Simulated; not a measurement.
Take BeS in the zinc blende structure (space group F-43m, No. 216; a = 4.869 Å) as the base.

Calculations: Kohn–Sham DFT with the r2SCAN functional, run with PAW and 500 eV plane waves, spin-orbit coupling left out.

For the base:

| Quantity | Value |
|---|---|
| Smallest direct gap | 6.22 eV |
| Band gap | 3.59 eV |

The change: hydrostatic tension (pressure −1 GPa).

Estimate the effect on the smallest direct gap and band gap.

The smallest direct gap is still 6.22 eV; the band gap goes up by 0.02 eV, from 3.59 eV to 3.61 eV.

Load acts through the strain it causes; cell and atoms are relaxed under it. No phonon test of stability was made.
